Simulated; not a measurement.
# Untilted I4/mmm La3Ni2O7, response to strain

Start from La₃Ni₂O₇ (space group I4/mmm, No. 139; a = 3.7916 Å, c = 20.0148 Å; non-magnetic; the bilayer Ruddlesden–Popper structure without octahedral tilts, known from high pressure and relaxed here at zero pressure, where the real compound is orthorhombic with tilted octahedra). Axes: x, y, z lie along a, b, c of the conventional cell.

Strains are applied to the cell and any free atomic positions relax; under biaxial strain the out-of-plane vector relaxes too.

The values are results of PBEsol (PAW; 420 eV plane waves; no spin-orbit coupling), not measurements.

Notes on the quantities. energy relative to the base: free energy F; pressure: mean of the normal stresses, compression positive.

```csv
change,energy relative to the base,volume per atom,space group,pressure
base,0 meV/atom,11.99 Å³,I4/mmm (No. 139),0.0 GPa
"biaxial strain +1.25 %, plane normal [001], relaxed out of plane",+3.3 meV/atom,12.15 Å³,I4/mmm (No. 139),-2.3 GPa
"biaxial strain +3.83 %, plane normal [001], relaxed out of plane",+29 meV/atom,12.50 Å³,I4/mmm (No. 139),-6.3 GPa
isotropic strain +0.36 %,+0.8 meV/atom,12.12 Å³,I4/mmm (No. 139),-1.9 GPa
uniaxial strain ε_xx = +1.32 %,+2.1 meV/atom,12.15 Å³,Immm (No. 71),-2.3 GPa
```

Without a gap, meshes like the base's 12×12×12 leave anisotropic stresses uncertain by several tenths of a GPa, and small strain energies with them. Stability against distortions was not tested. Seeded moments were not kept for the base. No Hubbard U is applied and the magnetic state is the run's own (La3Ni2O7 not spin-polarised; La3Ni2O7 non-magnetic); small cells can't hold the antiferromagnetic order that many such compounds have, so gaps and moments can be off. All final runs are without spin polarisation. An odd electron count without spin: La3Ni2O7.
